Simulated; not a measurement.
Take CuAu (space group P4/mmm, No. 123; a = 2.8694 Å, c = 3.6452 Å; relaxed with 0.1 eV smearing) as the base. Axes: x, y, z lie along a, b, c of the conventional cell.

Calculations: PBE, no spin-orbit coupling.

Strains are applied to the cell and any free atomic positions relax.

One change was made to it. Results:

```json
[
 {"quantity": "energy relative to the base (free energy F)", "base": "0 meV/atom", "after": "+2.2 meV/atom"},
 {"quantity": "pressure (mean of the normal stresses, compression positive)", "base": "0.0 GPa", "after": "0.1 GPa"},
 {"quantity": "shortest interatomic distance", "base": "2.727 Å", "after": "2.700 Å"},
 {"quantity": "band gap", "base": "zero", "after": "zero"}
]
```

Question: Name the change that was made.
A. tensor shear ε_xz = +0.86 %
B. tensor shear ε_xz = +1.43 %
C. tensor shear ε_xz = +0.29 %

Answer: B, tensor shear ε_xz = +1.43 %. For comparison, the energy relative to the base in the other runs: tensor shear ε_xz = +0.86 % gives +0.8 meV/atom; tensor shear ε_xz = +0.29 % gives +0.1 meV/atom.

Stability against distortions was not tested. The final runs are not spin-polarised.
